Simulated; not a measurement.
Take BN in the zinc blende structure (space group F-43m, No. 216; a = 3.624 Å) as the base. Axes: x, y, z lie along the cube axes.

(Cell as relaxed with PBE.)

Levels (PAW, earlier PAW set): PBE (420 eV, without spin-orbit coupling); PBEsol (420 eV, no spin-orbit coupling).

Each level relaxes its own structure.

```json
[
 {"base": "volume per atom", "PBE": "5.95 Å³", "PBEsol": "5.86 Å³"},
 {"base": "lattice parameter a", "PBE": "3.624 Å", "PBEsol": "3.605 Å"},
 {"base": "band gap", "PBE": "4.46 eV", "PBEsol": "4.29 eV"}
]
```

One thing is altered: uniaxial stress, 3 GPa compression along x, with the cell and atoms free to relax against it.

| quantity | PBE | PBEsol |
|---|---|---|
| volume per atom | 5.93 Å³ | ? |
| band gap | 4.37 eV | ? |
| valence-band top at Γ (three highest levels, from the VBM) | 0.00, -0.05, -0.05 eV | ? |
| secant Young's modulus along x | 720 GPa | ? |

What does PBEsol give?


- volume per atom, PBEsol: 5.84 Å³
- band gap, PBEsol: 4.21 eV
- valence-band top at Γ (three highest levels, from the VBM), PBEsol: 0.00, -0.05, -0.05 eV
- secant Young's modulus along x, PBEsol: 730 GPa

PBE's volume per atom lies 0.09 Å³ above PBEsol's (1.6 %); PBE's band gap lies 0.167 eV above PBEsol's; PBE's secant Young's modulus along x lies 6.1 GPa below PBEsol's; the two agree on the valence-band top at Γ. Neither level is exact; PBEsol is the comparison here, not a measurement.

Load acts through the strain it causes; cell and atoms are relaxed under it. Beyond what the load breaks, stability against distortions was not tested.
